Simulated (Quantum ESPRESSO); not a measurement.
Quantum ESPRESSO run on YbSe (Fm-3m, 2 atoms in the cell): self-consistent single point

Level of theory: LDA (PZ), SSSP 1.1.2 efficiency (PBE) pseudopotentials (plane waves; Quantum ESPRESSO).

The input file:

```fortran
&CONTROL
   calculation = 'scf',
   prefix = 'pwscf',
   outdir = './work',
   pseudo_dir = './',
   verbosity = 'high',
   tprnfor = .true.,
   tstress = .true.,
/
&SYSTEM
   ibrav = 2,
   celldm(1) = 11.209855371,
   nat = 2,
   ntyp = 2,
   ecutwfc = 50,
   ecutrho = 400,
   occupations = 'smearing',
   smearing = 'methfessel-paxton',
   degauss = 0.0147,
   nspin = 2,
   starting_magnetization(1) = 0.042,
   input_dft = 'pz',
/
&ELECTRONS
   conv_thr = 1.0e-11,
   mixing_beta = 0.3,
/
ATOMIC_SPECIES
Yb   173.0540  Yb.GGA-PBE-paw-v1.0.UPF
Se    78.9710  Se_pbe_v1.uspp.F.UPF
ATOMIC_POSITIONS {crystal}
Yb    0.500000000    0.500000000    0.500000000
Se    0.000000000    0.000000000    0.000000000
K_POINTS {automatic}
10 10 10  0 0 0
```

The program printed (abridged):

```
     G-vector sticks info
     --------------------
     sticks:   dense  smooth     PW     G-vecs:    dense   smooth      PW
     Sum        1735     859    253                47591    16865    2741

     bravais-lattice index     =            2
     lattice parameter (alat)  =      11.2099  a.u.
     unit-cell volume          =     352.1600 (a.u.)^3
     number of atoms/cell      =            2
     number of atomic types    =            2
     number of electrons       =        30.00
     number of Kohn-Sham states=           19
     kinetic-energy cutoff     =      50.0000  Ry
     charge density cutoff     =     400.0000  Ry
     scf convergence threshold =      1.0E-11
     mixing beta               =       0.3000
     number of iterations used =            8  plain     mixing
     Exchange-correlation= PZ
                           (   1   1   0   0   0   0   0)

     crystal axes: (cart. coord. in units of alat)
               a(1) = (  -0.500000   0.000000   0.500000 )
               a(2) = (   0.000000   0.500000   0.500000 )
               a(3) = (  -0.500000   0.500000   0.000000 )

     reciprocal axes: (cart. coord. in units 2 pi/alat)
               b(1) = ( -1.000000 -1.000000  1.000000 )
               b(2) = (  1.000000  1.000000  1.000000 )
               b(3) = ( -1.000000  1.000000 -1.000000 )

     ./Yb.GGA-PBE-paw-v1.0.UPF
     Pseudo is Projector augmented-wave + core cor, Zval = 24.0
     Shape of augmentation charge: BESSEL
     Using radial grid of 1117 points,  8 beta functions with:
     Q(r) pseudized with 0 coefficients

     ./Se_pbe_v1.uspp.F.UPF
     Pseudo is Ultrasoft + core correction, Zval =  6.0
     Using radial grid of  877 points,  6 beta functions with:
     Q(r) pseudized with  8 coefficients,  rinner =    1.300   1.300   1.300
                                                       1.300   1.300

     atomic species   valence    mass     pseudopotential
   [... lines left out ...]
     Se              0.000

     48 Sym. Ops., with inversion, found

     point group O_h (m-3m)
     there are 10 classes
   Cartesian axes

     site n.     atom                  positions (alat units)
         1        Yb     tau(   1) = (  -0.5000000   0.5000000   0.5000000  )
         2        Se     tau(   2) = (   0.0000000   0.0000000   0.0000000  )

   Crystallographic axes

     site n.     atom                  positions (cryst. coord.)
         1        Yb     tau(   1) = (  0.5000000  0.5000000  0.5000000  )
         2        Se     tau(   2) = (  0.0000000  0.0000000  0.0000000  )

     number of k points=    47  Methfessel-Paxton smearing, width (Ry)=  0.0147
                       cart. coord. in units 2pi/alat
        k(    1) = (   0.0000000   0.0000000   0.0000000), wk =   0.0010000
        k(    2) = (  -0.1000000   0.1000000  -0.1000000), wk =   0.0080000
        k(    3) = (  -0.2000000   0.2000000  -0.2000000), wk =   0.0080000
   [... 44 lines left out ...]

     Dense  grid:    47591 G-vectors     FFT dimensions: (  54,  54,  54)

     Smooth grid:    16865 G-vectors     FFT dimensions: (  36,  36,  36)

     Initial potential from superposition of free atoms

     starting charge      29.9959, renormalised to      30.0000
     Self-consistent Calculation

     iteration #  1     ecut=    50.00 Ry     beta= 0.30
     Davidson diagonalization with overlap

---- Real-time Memory Report at c_bands before calling an iterative solver
           480 MiB given to the printing process from OS
           115 MiB allocation reported by mallinfo(arena+hblkhd)
------------------
     ethr =  1.00E-02,  avg # of iterations =  2.2

     total energy              =   -1037.29776146 Ry
     estimated scf accuracy    <       0.35465823 Ry

     total magnetization       =    -0.00 Bohr mag/cell
     absolute magnetization    =     0.03 Bohr mag/cell

     iteration #  2     ecut=    50.00 Ry     beta= 0.30
     Davidson diagonalization with overlap

---- Real-time Memory Report at c_bands before calling an iterative solver
           550 MiB given to the printing process from OS
           143 MiB allocation reported by mallinfo(arena+hblkhd)
------------------
     ethr =  1.18E-03,  avg # of iterations =  3.1

     total energy              =   -1037.26191276 Ry
   [... lines left out ...]
     Minimization algorithm failed to find Fermi energy: reverting to bisection
     Possible cause: smearing is larger than the electronic band-gap.

     total energy              =   -1037.45017392 Ry
     estimated scf accuracy    <          3.0E-11 Ry

     total magnetization       =     0.24 Bohr mag/cell
     absolute magnetization    =     0.28 Bohr mag/cell

     iteration # 19     ecut=    50.00 Ry     beta= 0.30
     Davidson diagonalization with overlap

---- Real-time Memory Report at c_bands before calling an iterative solver
           560 MiB given to the printing process from OS
           151 MiB allocation reported by mallinfo(arena+hblkhd)
------------------
     ethr =  1.01E-13,  avg # of iterations =  8.4
     Minimization algorithm failed to find Fermi energy: reverting to bisection
     Possible cause: smearing is larger than the electronic band-gap.

     Magnetic moment per site  (integrated on atomic sphere of radius R)
     atom   1 (R=0.206)  charge= 21.9066  magn=  0.2554
     atom   2 (R=0.206)  charge=  4.9627  magn=  0.0015
     End of self-consistent calculation

 ------ SPIN UP ------------

          k = 0.0000 0.0000 0.0000 (  2085 PWs)   bands (ev):

   -40.8172 -13.1083 -13.1083 -13.1083  -2.9872   8.7862   8.7862   8.7862
    10.7828  10.8814  10.8814  10.8814  11.1210  11.1210  11.1210  11.5053
    12.6563  12.6563  12.6563

     occupation numbers
     1.0000   1.0000   1.0000   1.0000   1.0000   1.0000   1.0000   1.0000
     1.0055   1.0223   1.0223   1.0223   0.8218   0.8218   0.8218  -0.0275
    -0.0000  -0.0000  -0.0000

          k =-0.1000 0.1000-0.1000 (  2091 PWs)   bands (ev):

   -40.8169 -13.1221 -13.1094 -13.1094  -2.9157   8.2139   8.6369   8.6369
    10.7815  10.8709  10.8709  10.8817  10.9753  11.0427  11.0427  12.0661
    12.8473  12.8473  12.9152

     occupation numbers
     1.0000   1.0000   1.0000   1.0000   1.0000   1.0000   1.0000   1.0000
     1.0054   1.0199   1.0199   1.0224   1.0344   0.9924   0.9924  -0.0000
    -0.0000  -0.0000  -0.0000

   [... 45 blocks of this kind left out ...]

 ------ SPIN DOWN ----------

          k = 0.0000 0.0000 0.0000 (  2085 PWs)   bands (ev):

   -40.7177 -13.0407 -13.0407 -13.0407  -2.9877   8.8019   8.8019   8.8019
    10.9766  11.0647  11.0647  11.0647  11.3077  11.3077  11.3077  11.4976
    12.6553  12.6553  12.6553

     occupation numbers
     1.0000   1.0000   1.0000   1.0000   1.0000   1.0000   1.0000   1.0000
     1.0342   0.9596   0.9596   0.9596   0.1214   0.1214   0.1214  -0.0292
    -0.0000  -0.0000  -0.0000

          k =-0.1000 0.1000-0.1000 (  2091 PWs)   bands (ev):

   -40.7174 -13.0546 -13.0417 -13.0417  -2.9160   8.2201   8.6485   8.6485
    10.9739  11.0531  11.0531  11.0650  11.1624  11.2311  11.2311  12.0628
    12.8485  12.8485  12.9205

     occupation numbers
     1.0000   1.0000   1.0000   1.0000   1.0000   1.0000   1.0000   1.0000
     1.0346   0.9783   0.9783   0.9591   0.6743   0.3890   0.3890  -0.0000
    -0.0000  -0.0000  -0.0000

   [... 45 blocks of this kind left out ...]

     the Fermi energy is    11.2046 ev

!    total energy              =   -1037.45017392 Ry
     estimated scf accuracy    <          3.2E-13 Ry
   [... lines left out ...]

     The total energy is F=E-TS. E is the sum of the following terms:
     one-electron contribution =    -409.28334115 Ry
     hartree contribution      =     184.81997580 Ry
     xc contribution           =     -67.08844990 Ry
     ewald contribution        =    -278.30677176 Ry
     one-center paw contrib.   =    -467.59693561 Ry
      -> PAW hartree energy AE =     450.76316172 Ry
      -> PAW hartree energy PS =    -387.33438578 Ry
      -> PAW xc energy AE      =    -567.78103204 Ry
      -> PAW xc energy PS      =      36.75532049 Ry
      -> total E_H with PAW    =     248.24875174 Ry
      -> total E_XC with PAW   =    -598.11416145 Ry

     total magnetization       =     0.24 Bohr mag/cell
     absolute magnetization    =     0.28 Bohr mag/cell

     convergence has been achieved in  19 iterations

     Forces acting on atoms (cartesian axes, Ry/au):

     atom    1 type  1   force =     0.00000000    0.00000000    0.00000000
     atom    2 type  2   force =     0.00000000    0.00000000   -0.00000000

     Total force =     0.000000     Total SCF correction =     0.000000

          total   stress  (Ry/bohr**3)                   (kbar)     P=      -78.59
  -0.00053424   0.00000000   0.00000000          -78.59        0.00        0.00
   0.00000000  -0.00053424  -0.00000000            0.00      -78.59       -0.00
   0.00000000  -0.00000000  -0.00053424            0.00       -0.00      -78.59

   JOB DONE.
```

The run converged in 19 iterations.

The starting cell comes from a database of published, mostly measured structures (it also holds non-ambient and calculated ones), without a prior relaxation at this level. The magnetic order is the one reached from the typed start; others were not searched systematically. With U or open f shells several self-consistent states can exist. The f electrons are in the valence without U or exact exchange, which here puts them at the Fermi level: the 4f shell is left partly empty, and the run ends as a metal with a moment of 0.24 Bohr magnetons per cell. Real YbSe is a non-magnetic semiconductor with divalent Yb and a full 4f shell, so this moment and the metallic state are failures of the level of theory. Spin-orbit terms, which matter for f shells, are left out. With a pressure of about -8 GPa the cell is away from its equilibrium volume at this level.

Cost on one core of a shared machine: roughly 3 min.
